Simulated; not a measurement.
Most stable of the computed structures of the (111)A surface of zinc-blende ZnS (Zn plane on top) against the chemical potentials. Δμ(H) counts from half an H2 molecule at 0 K; Δμ(Zn) runs from -1.65 eV (S-rich) to 0 (Zn-rich), a span set by the bulk's formation energy. Candidates: relaxed from the ideal Zn-terminated 1x1 (like top atoms buckled by 0.9 Å); 2x2 Zn adatom at T1 (3 S–Zn bonds broke); S trimer, 2x2 (1 S–S bonds broke); 2x2 S adatom at T1 (2 S–Zn bonds formed); H on every top atom; 2x2 Zn vacancy; 2x2 with 2 H on 4 top atoms; 2x2 Zn adatom at T4 (1 S–Zn bonds broke); SH on every top atom (like top atoms buckled by 0.6 Å); 2x2 Zn adatom at H3; 2x2 S adatom at H3. Reservoirs: Zn: hcp Zn, S: ⅛ S8(g). These are constructed structures in small cells; real faces may alloy, dewet or reconstruct in larger ones, and not all known structures of the face are among them. Slabs of about 13 Å with all that they carry, Fermi-Dirac smearing of 0.025 eV. Bottom of the slabs: H caps. Relaxed from the named starts with such symmetry as they have, on meshes of like density; energies extrapolated to zero smearing; no spin-orbit coupling, no U. Spin-polarised runs, if any, are marked in brackets, and their order is one that fits the cell; the others ran without spin.

Computed with PBE (plane waves to 420 eV, PAW).

| Δμ(H) (eV) | Δμ(Zn) = -1.65 eV | Δμ(Zn) = -1.24 eV | Δμ(Zn) = -0.83 eV | Δμ(Zn) = -0.41 eV | Δμ(Zn) = 0.00 eV |
|---|---|---|---|---|---|
| -2.0 | 2x2 Zn vacancy | 2x2 Zn vacancy | 2x2 Zn vacancy | 2x2 Zn vacancy | 2x2 Zn vacancy |
| -1.5 | 2x2 Zn vacancy | 2x2 Zn vacancy | 2x2 Zn vacancy | 2x2 Zn vacancy | 2x2 Zn vacancy |
| -1.0 | 2x2 Zn vacancy | 2x2 Zn vacancy | 2x2 Zn vacancy | 2x2 Zn vacancy | 2x2 Zn vacancy |
| -0.5 | 2x2 Zn vacancy | 2x2 Zn vacancy | 2x2 Zn vacancy | 2x2 Zn vacancy | 2x2 Zn vacancy |
| 0.0 | SH on every top atom | 2x2 Zn vacancy | 2x2 Zn vacancy | 2x2 Zn vacancy | 2x2 Zn vacancy |
